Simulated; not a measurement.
The starting structures come from a database of crystals and need not be the phases stable at ambient conditions.

 Where the default PAW files enter, the runs use the earlier of the program's two default sets.

Consider the following.

```yaml
crystal:
  lattice:
    - [3.30779, 0.00000, 0.00000]
    - [-1.65390, 2.86463, 0.00000]
    - [0.00000, 0.00000, 4.98288]
  atoms:
    - { symbol: Mg, position: [0.33333, 0.66667, 0.00216] }
    - { symbol: Mg, position: [0.66667, 0.33333, 0.50216] }
    - { symbol: O, position: [0.33333, 0.66667, 0.40244] }
    - { symbol: O, position: [0.66667, 0.33333, 0.90244] }
```

Space group of this cell: P6_3mc, wurtzite. The cell is taken as given.

These are r2SCAN (plane waves, PAW) values and carry that method's errors.

The current runs along the normal of the first two printed vectors; no spin-orbit coupling. Scaled by the factor s: the length along the current (ions clamped). Meshes 12×12×6 and 12×12 across the current in all rows.

| s | mean pressure (GPa) | band gap (eV) |
|---|---|---|
| 0.97 | 3.5 | 4.28 |
| 1.00 | -0.3 | 4.15 |
| 1.03 | -3.3 | ? |

**Question.** Take the slope of the band gap against ln s from the two given rows, extrapolate to s = 1.03, and say what the run there gives.

**Answer.** Slope = (4.28 − 4.15) / ln 0.97 = -4.27 eV. The line gives 4.15 + (-4.27) × ln 1.03 = 4.02 eV. The run gives 4.03 eV, which is on the line to within the rounding of the table's gaps.
